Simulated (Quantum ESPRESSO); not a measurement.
## Several settings converged on CdSe (F-43m, 2 atoms in the cell)

```xyz
2
Lattice="-3.0401 0.0000 3.0401 0.0000 3.0401 3.0401 -3.0401 3.0401 0.0000" Properties=species:S:1:pos:R:3 pbc="T T T"
Cd     0.0000     0.0000     0.0000
Se    -1.5201     1.5201     1.5201
```

Base method: LDA (PZ), GBRV 1.5 ultrasoft (LDA) pseudopotentials (plane waves; Quantum ESPRESSO).

Base settings: ecutwfc = 40 Ry; ecutrho = 200 Ry; occupations = smearing; smearing = fd; degauss = 0.000734986 Ry; potentials = {Cd: cd_lda_v1.uspp.F.UPF, Se: se_lda_v1.uspp.F.UPF}; K_POINTS = automatic 7 7 7 0 0 0; conv_thr = 1e-11 Ry.

Core times come from one kind of shared machine, to one figure; runs under 30 s give none.

**Zone-centre phonons against the cutoff**

In this ladder: occupations = fixed; smearing = default; degauss = default; nbnd = 13; ph.x.tr2_ph = 1e-14; ph.x.fildyn = dyn.G; ph.x.epsil = true; dynmat.x.fildyn = dyn.G; dynmat.x.asr = simple. Moved along: ecutrho.

The mesh stays at the base's, so the ladder's end is converged at best in this setting alone.

Frequencies are those of the unrelaxed cell, without the LO-TO term of polar crystals.

The values of ε∞ are several times too large for CdSe, and the Born charges are too large as well: the coarse Γ-centred mesh gives far too much weight to the Γ point, where the LDA gap is only about 0.3 eV. Both need a much denser mesh; the ladder shows only how they move with the cutoff on this one.

Only quantities that move along the ladder and can be compared are tabulated.

| ecutwfc | highest zone-centre frequency (cm⁻¹) | largest Born charge (mean of the diagonal) (e) | mean ε∞ | core time / last (rough) |
|---|---|---|---|---|
| 20 Ry | 170.1 | 3.638 | 55.386 | 0.07 |
| 28 Ry | 164.8 | 2.905 | 66.339 | 0.2 |
| 40 Ry | 165.1 | 2.895 | 65.232 | 0.3 |
| 60 Ry | 165.1 | 2.889 | 64.536 | 1 |

Coarsest ecutwfc that holds the highest zone-centre frequency within 1 cm⁻¹ of the last step, with all finer ones: 28 Ry, at about 0.2 of the last step's time; the step before is off by 5.0 cm⁻¹.

Coarsest ecutwfc that holds the largest Born charge (mean of the diagonal) within 0.05 e of the last step, with all finer ones: 28 Ry, at about 0.2 of the last step's time; the step before is off by 0.75 e.

Coarsest ecutwfc that holds the mean ε∞ within 0.5 : not settled: the last two steps still differ by 0.70 , over half the tolerance, so the ladder does not show it.

**The force threshold of a relaxation**

On CdSe (R3m, 2 atoms in the cell): one atom moved by 0.15 angstrom.

In this ladder: calculation = relax; tprnfor = default; tstress = default.

The mesh stays at the base's, so the ladder's end is converged at best in this setting alone.

Only quantities that move along the ladder and can be compared are tabulated.

| forc_conv_thr | largest force left (eV/Å) | relaxation steps | core time / last (rough) |
|---|---|---|---|
| 0.0078 Ry/bohr | 0.0080 | 4 | 0.5 |
| 0.0019 Ry/bohr | 0.0080 | 4 | 0.6 |
| 0.00078 Ry/bohr | 0.0080 | 4 | 0.5 |
| 3.9e-05 Ry/bohr | 0.0003 | 5 | 1 |

The three looser thresholds all stop after the same 4 steps, with the same force left. Only the tightest one asks for a further step, which brings the force down to 0.0003 eV/Å.

On the base run: the starting cell has typed, rounded lattice constants, without a prior relaxation at this level. Its lattice was rescaled by up to half a per cent.
